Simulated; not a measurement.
AlN (zinc blende; a metastable form), cell Al32N32, begun in the crystal structure, held near 7 GPa [in the run: it stayed crystalline; mean temperature 303 K (target 300 K)]; MD at a mean temperature of 303 K and a mean pressure of 6.7 GPa, 2.5 ps sampled (in preparation the cell's shape was held), k-points: Γ only, no spin polarisation or spin-orbit coupling.

Prepared at the same level. Nuclei are classical, so zero-point motion is missing. On the run's last frame a denser k-mesh moved the forces by 0.012 eV/Å rms, the static pressure by 0.11 GPa and the free energy by -15 meV/atom, which is about how far such values are converged. Warnings of the run: stress scf threshold loose, symmetry auto disabled.

Problem. Estimate the density; coordination of N (bonds up to Al-N 2.62 Å); Kohn-Sham gap at the supercell's Γ point, along the run; first peak of g(Al-N); first peak of g(N-N) that PBE returns for this input.

Solution. 
* **density**: 3.28 g/cm³
* **coordination of N (bonds up to Al-N 2.62 Å)**: 4.00 (4-fold 100 %)
* **Kohn-Sham gap at the supercell's Γ point, along the run**: mean 3.08 eV, spread 0.04, from 2.96 to 3.17 eV
* **first peak of g(Al-N)**: 1.89 Å, height 15.9
* **first peak of g(N-N)**: 3.09 Å, height 13.0
